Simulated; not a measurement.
Data:

```
Mo
1.0
   -1.51594     1.58059     1.58059
    1.51594    -1.58059     1.58059
    1.51594     1.58059    -1.58059
Mo
1
Direct
  0.00000   0.00000   0.00000
```

No spin polarisation.

All numbers come from DFT with PBE, PAW potentials and a 420 eV plane-wave cutoff, no spin-orbit coupling, earlier PAW set. k-mesh 29×29×29 (Γ-centred); smearing 0.1 eV (Fermi–Dirac).

Question: Predict the pressure and band gap.

Answer: 
- Pressure (mean of the normal stresses, compression positive) = 12.1 GPa
- Band gap = zero

The cells carry an imposed strain or load. No phonon test of stability was made. All final runs are without spin polarisation. The cell was made from Mo in the bcc (W type) structure (space group Im-3m, No. 229) by this change: uniaxial strain ε_xx = −4.09 %.
